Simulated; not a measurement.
We consider antifluorite Li2Te, described by PBEsol-D3(BJ) (plane waves, PAW).

Numerical settings: plane-wave cutoff 520 eV, 10×10×10 k mesh, Fermi–Dirac smearing 0.01 eV, scalar-relativistic PAW data made under PBE.

Results at a series of volumes:

```
V (Å³/atom)  E − E_lowest (meV/atom)  P (GPa)
-----------  -----------------------  -------
19.609                          7.80    2.138
20.027                          3.29    1.342
20.444                          0.75    0.621
20.861                          0.00   -0.033
21.278                          0.87   -0.625
21.695                          3.21   -1.162
22.113                          6.88   -1.650
```

Question: Estimate the bulk modulus from the pressures at 20.444 and 21.278 Å³/atom, and compare it with a fit to all energies.

Answer: B = −V dP/dV. Between V = 20.444 and 21.278 Å³/atom, dP/dV = (-0.625 − (0.621))/(21.278 − 20.444) = -1.49 GPa per Å³/atom; at the midpoint 20.861 Å³/atom this gives B ≈ 31.2 GPa. The third-order Birch–Murnaghan fit gives V0 = 20.839 Å³/atom, B0 = 31.2 GPa, B′ = 3.9, which lies within 1 % of that estimate.

Measured, for comparison: equilibrium volume per atom 23.06 Å³/atom (temperature not stated, not corrected to a static lattice; as tabulated in Syrotyuk et al. (2015), arXiv:1510.06546). Computed (rounded) less measured: equilibrium volume per atom -9.6 %.

Spin–orbit coupling is not included.

Cost on a shared machine: about 28 core-seconds (a rough figure).
